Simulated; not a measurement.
The reference is TiS$_{2}$ in the CdI2 type structure (space group P-3m1, No. 164; a = 3.361 Å, c = 5.522 Å; layered, stacked along the Cartesian z axis).

Calculations: Kohn–Sham DFT with the PBE-D3(BJ) functional, run with PAW and 420 eV plane waves, no spin-orbit coupling.

Base values:

* **Lattice parameter a**: 3.361 Å

The change: every Ti is replaced by V, then cell and atoms are relaxed.

Tabulated Pauling electronegativity and covalent radius: Ti 1.54, 1.60 Å; V 1.63, 1.53 Å.

How does this affect the lattice parameter a?

The lattice parameter a falls by 0.220 Å to 3.141 Å.

Whether these cells are dynamically stable was not tested. For VS2 in this form, whether it has been made was not checked. Seeded moments were not kept for Ti → V. The base started in P3m1 and relaxed to P-3m1 at this level. All final runs are without spin polarisation. An odd electron count without spin: VS2.
